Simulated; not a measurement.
**S on the N site in metastable zinc-blende GaN**

Calculation: PBE, PAW (plane waves to 420 eV). The supercell holds 64 host sites (2×2×2 repeats of the unit cell), with a 2×2×2 shifted k-point sampling for the final energies. Site at the start: the N site. Energies of charged states are corrected for periodic images (point charge plus alignment at distant sites). Dielectric constants: PBE linear response of the host. Host gap at this level: 1.54 eV. Finite-size and sampling errors can reach tenths of an eV here. PBE underestimates the host's gap, which shifts levels and can delocalise carriers. Spin–orbit coupling is left out. Each state is the lowest found from its start.

Formation energies E_f are given with the Fermi level at the valence-band maximum. Chemical conditions: Ga-rich (Δμ(N) = -0.87 eV, Δμ(S) = -1.33 eV, bounded by GaS (P6_3/mmc); only phases computed here count, gases as isolated molecules at 0 K); N-rich (Δμ(N) = 0.00 eV, Δμ(S) = -0.54 eV, bounded by Ga2S3 (Cc); only phases computed here count, gases as isolated molecules at 0 K). Reference phases: N: N2 molecule in a box, S: S8 molecule in a box.

```
charge         moment (μB)  largest move off a lattice site (Å)  image correction with alignment (eV)  E_f, Ga-rich (eV)  E_f, N-rich (eV)
------  ------------------  -----------------------------------  ------------------------------------  -----------------  ----------------
+1      not spin-polarised                                 0.29                                  0.34              -0.05              0.04
0*              fractional                                 0.30                                     –                  –                 –
−1*     not spin-polarised                                 0.31                                     –                  –                 –
```

* At this level the carrier isn't localised at the defect: at charge 0 electrons occupy the conduction band; at charge −1 electrons occupy the conduction band. Such a state is shallow or no state of the defect, and this cell gives it no level.

No other site or start that was run ended lower by more than 0.1 eV.
